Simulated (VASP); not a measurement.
**Lattice constant a of wurtzite semiconductors: LDA against PBE**

VASP (plane waves, PAW); cells keep the symmetry of their structure type. Static lattice, each level at its own minimum.

Here x stands for PBE a and y for LDA less PBE.

| solid | PBE a (Å) | LDA less PBE (Å) | cut-off (eV) |
|---|---|---|---|
| BN | 2.556 | ? | 520 |
| SiC | 3.092 | -0.033 | 520 |
| AlN | 3.130 | -0.038 | 520 |
| GaN | 3.220 | -0.061 | 520 |
| ZnO | 3.288 | -0.091 | 520 |
| ZnS | 3.850 | -0.107 | 520 |
| CdS | 4.207 | -0.119 | 520 |
| CdSe | 4.393 | -0.130 | 520 |
| MgTe | 4.608 | -0.100 | 520 |

Problem. Fit y against x with a straight line, and predict the withheld value at x = 2.556.

Solution. With u = x - 3.7, the rows have u = -0.6080, -0.5700, -0.4800, -0.4120, 0.1500, 0.5070, 0.6930, 0.9080. Means: u 0.023500, y -0.0849. About the means, the sum of products is -0.13282 and the sum of squares of u is 2.6746; the slope is their ratio. Least squares gives y = -0.0837 - 0.04966·u. Residuals (row less fit): 0.0205, 0.0174, -0.0011, -0.0278, -0.0159, -0.0101, -0.0119, 0.0288; standard error 0.0217 (degrees of freedom: 6). The slope is -0.0497 with a standard error of 0.013. At the withheld row, u = -1.1440, so y = -0.0837 - 0.04966 × (-1.1440) = -0.0269 Å. The calculation gives -0.030 Å, 0.0031 Å below the prediction (3.1 % of the range of y in the table). The row lies outside the fitted rows, so this is an extrapolation. From the scatter of the fitted rows alone, a prediction at this place has a standard error of 0.0277 Å, so the miss is 0.1 times that.

BN is here a metastable high-pressure form. SiC is here the rare 2H polytype. ZnS is here the high-temperature form. The rows are a random draw from the solids of this series computed here; series whose standard error about the line passes 12 to 30 % of the range of y, or with no trend, aren't shown in this form.
